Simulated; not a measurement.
## How the band gap of ZrO2 (P4₂/nmc, No. 137; high-temperature phase) moves with the method

No measured value is used here.

| level (code) | value (eV) | cell (Å³/atom) |
|---|---|---|
| LDA | 3.91 | 11.16 |
| PBE+SOC | 4.02 (indirect) | 11.16 |
| PBEsol+SOC | 3.95 (indirect) | 11.16 |
| PBE-D3(BJ) | 4.06 | 11.29 |
| r²SCAN+SOC | 4.56 (indirect) | 11.16 |
| r²SCAN+rVV10 | 4.60 | 11.20 |

Computed values are for a static lattice. Levels without +SOC have no spin–orbit coupling; where heavier elements are present it shifts gaps, mostly down, and can invert bands.  Values are at the measured cell; PBE-D3(BJ) at the level's own equilibrium cell; r²SCAN+rVV10 at the level's own equilibrium cell. Cutoffs differ between the levels. The program's density-functional and Hartree–Fock values are scalar-relativistic unless marked +SOC, with PAW data made under PBE.

The program is an electronic-structure code.
